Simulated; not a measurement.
H_N in zinc-blende BN (start: the N site; 64-site cell, 2×2×2 shifted sampling). The numbers are results of PBE, PAW (plane waves to 420 eV), not measurements. Total energies of the localised charge states, counted from that of charge +2, and their image corrections (point charge with alignment); the host's valence-band maximum lies at 11.049 eV on the cells' energy zero and its gap is 4.46 eV.

```
charge         moment (μB)  E − E(first) (eV)  correction (eV)
------  ------------------  -----------------  ---------------
+2      not spin-polarised              0.000            0.774
+1                     1.0             14.031            0.068
0       not spin-polarised             27.765            0.000
−1                     1.0             42.512            0.562
```

Problem. Derive the transition levels above the valence-band maximum and say which of them are thermodynamic.

Solution. A level is the Fermi energy at which two charges have equal formation energy: ε(q/q′) = [E(q′) + corr(q′) − E(q) − corr(q)] / (q − q′) − E_VBM.
ε(+2/+1) = [(14.031 + 0.068) − (0.000 + 0.774)] / 1 − 11.049 = 2.28 eV
ε(+1/0) = [(27.765 + 0.000) − (14.031 + 0.068)] / 1 − 11.049 = 2.62 eV
ε(0/−1) = [(42.512 + 0.562) − (27.765 + 0.000)] / 1 − 11.049 = 4.26 eV
Thermodynamic levels at least 0.1 eV inside the gap: (+2/+1) at 2.28 eV; (+1/0) at 2.62 eV; (0/−1) at 4.26 eV. They hold to tenths of an eV in this cell. Only the charges listed were compared.
